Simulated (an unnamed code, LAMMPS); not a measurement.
Crystalline Al, 864 atoms, one frame of classical dynamics at 300 K, cell scaled from the potential's lattice parameter to the PBE one and held. Cell 24.25 × 24.25 × 24.25 Å, Al864, 864 atoms. Prepared with Mendelev's EAM (Al_mm.eam.fs) run with LAMMPS: 30 ps at 300 K at fixed volume, last frame. 

Basis: localised support functions (accuracy medium) on a full density matrix. k-points: zone centre alone; occupations: Fermi-Dirac, 0.10 eV; spin polarisation not allowed. No spin-orbit coupling.

Question: Give the energy and bonding at the level PBE, support functions at accuracy medium on the grid of 420 eV run with the unnamed code.

Answer: 
energy of this one frame (with the electrons' smearing term) over the static perfect crystal, per atom: 41 meV/atom
coordination (neighbours within 3.235 Å): 1.2 % 11-fold, 98.8 % 12-fold
Al-Al bonds, mean ± spread: 2.863 ± 0.108 Å
pressure (static part): 1.50 GPa
